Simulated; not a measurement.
**Ti on a Au site (middle of the slab) in a 3x3 cell of the 1x1 (111) surface of fcc Au (the real clean face reconstructs)**

Method: PBE (plane waves to 420 eV, PAW).

Slab: 36 atoms, 7.2 Å thick at the start (thin: gaps and levels are the slab's own); k 4x4x1, smearing 0.1 eV, dipole-corrected; 9 atoms held, the rest relaxed; start symmetry kept, larger cells not searched; no spin, no spin-orbit, no U.

```yaml
formation energy against fcc Au, hcp Ti: -1.10 eV
work_function_of_the_top_face: 5.13 eV
change_of_the_work_function: 0.002 eV
change_of_the_step_from_the_bottom_to_the_top_vacuum_level_against_the_clean_slab: 0.035 eV
energy_released_by_relaxation: 0.12 eV
largest_move_of_any_atom (the Ti): 0.11 Å
```
